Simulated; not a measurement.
Cl on the 1x1 (110) surface of bcc Ta, one in a 2x2 cell, started at the site 'bridge Ta-Ta (span 3.3 Å)'

Level of theory: PBE (plane waves to 420 eV, PAW).

Slab: 17 atoms, 6.8 Å thick at the start under the adsorbate (thin: gaps and levels are the slab's own); k 5x5x1, smearing 0.1 eV, dipole-corrected; 8 atoms held, the rest relaxed; symmetry of the start imposed; no spin, no spin-orbit, no U, no dispersion correction. At the end it is bonded to 4 Ta. In PBE it is, or lies within 0.03 eV of, the lowest of the starts that converged.

The adsorption energy against ½ Cl2(g) is -3.19 eV and the work function of the top face comes out as 4.34 eV. The change of the work function is -0.43 eV. The change of the step from the bottom to the top vacuum level, against the clean slab is -0.42 eV and the energy released by relaxation is 0.52 eV. The height of the binding atom over the mean of the host atoms within 0.3 Å of the top one is 182.8 pm, the nearest host atoms of the binding atom is Ta at 2.53 Å, Ta at 2.53 Å, Ta at 3.00 Å and the largest move of a host atom comes out as 0.13 Å. The cost is around 3 core-minutes (rough).

A negative adsorption energy means that the adsorbate is more stable on the surface than in its reference.
